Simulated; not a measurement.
**CsPbBr3 under a change: tensor shear ε_xy = +2.00 %**

The parent structure is CsPbBr₃ in the cubic perovskite structure (space group Pm-3m, No. 221; a = 6.003 Å). Axes: x, y, z lie along the cube axes.

Modification: tensor shear ε_xy = +2.00 % (engineering shear γ = 0.0400); the atoms relax in the strained cell.

Level of theory: PBE, no spin-orbit coupling. Settings: 6×6×6 k-points, 0.05 eV Fermi–Dirac smearing.

```json
[
 {"quantity": "volume per atom", "base": "43.26 Å³", "changed": "43.24 Å³", "shift": "-0.02 Å³"},
 {"quantity": "space group", "base": "Pm-3m (No. 221)", "changed": "Cmmm (No. 65)", "shift": "–"},
 {"quantity": "energy relative to the base (free energy F)", "base": "0 meV/atom", "changed": "+0.9 meV/atom", "shift": "+0.9 meV/atom"},
 {"quantity": "band gap", "base": "1.78 eV", "changed": "1.73 eV", "shift": "-0.05 eV"},
 {"quantity": "gap character", "base": "–", "changed": "direct at T", "shift": "–"},
 {"quantity": "stress (xx, yy, zz, yz, xz, xy; compression positive)", "base": "–", "changed": "(0.00, 0.00, 0.00, 0.00, 0.00, -0.17) GPa", "shift": "–"}
]
```

Spin-orbit coupling, missing from the scalar runs, can matter with Pb. Whether these cells are dynamically stable was not tested. Many cubic perovskites are stable only at high temperature; tilts and polar distortions were not tested. This is not the structure that CsPbBr3 has at room temperature and ambient pressure. Labels are those of the standard path for the cell's own space group.
